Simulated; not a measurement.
## Worked sum: energy of one form of C over another

Consider the energy of one form of C over another. The value is E(A) − E(B), in meV per atom.

A: C (P4₃2₁2), 12 atoms in the cell; this is a structure built by hand that this text hasn't matched to a measured one.
```xyz
12
Lattice="3.7861 0.0000 0.0000 0.0000 3.7861 0.0000 0.0000 0.0000 4.6553" Properties=species:S:1:pos:R:3 pbc="T T T"
C      3.4993     0.2868     1.1638
C      1.6063     1.6063     0.0000
C      0.2868     3.4993     3.4915
C      2.1798     2.1798     2.3276
C      1.4359     3.1549     4.5017
C      2.5242     3.3289     3.3379
C      2.3502     0.6312     2.1741
C      1.2619     0.4572     1.0103
C      3.3289     2.5242     1.3174
C      0.6312     2.3502     2.4812
C      0.4572     1.2619     3.6450
C      3.1549     1.4359     0.1536
```

B: C (graphite, P6₃/mmc), 4 atoms in the cell. Conventional cell: a = b = 2.465 Å, c = 6.741 Å, α = β = 90.00°, γ = 120.00°.

The program with PAW potentials; structures come from PBE+D3(BJ) relaxations, nuclei static, no net charge. The program runs with its PAW set soft_1. Other levels take these structures, unless marked own geometry. The lattices are those relaxed with PBE+D3(BJ), so at other levels the solids can be strained, which adds to the spread. No phonons were computed, so the higher form may be unstable once its symmetry is let go.

Total energies of the cells in eV, at zero smearing width. They compare only within one column; the weights balance every element.

| cell | atoms | weight | r2SCAN+D4 | r2SCAN+D4 (own geometry) |
|---|---|---|---|---|
| A: C (P4₃2₁2) | 12 | +1 | -3008.46357 | -3008.46536 |
| B: C (graphite) | 4 | −3 | -1006.95900 | -1006.96563 |

r2SCAN+D4: (-3008.46357) − 3 × (-1006.95900) = 12.413 eV; dividing by 12 atoms gives 1034 meV/atom.

r2SCAN+D4 (own geometry): (-3008.46536) − 3 × (-1006.96563) = 12.432 eV; dividing by 12 atoms gives 1036 meV/atom.

What follows from the r2SCAN+D4 value: Against the thermal energy at 300 K, k_BT = 25.9 meV, the difference of 1034.5 meV per atom is 40 k_BT. To turn the order at 1000 K, where k_BT = 86.2 meV, the higher one would need 12 k_B per atom more entropy.
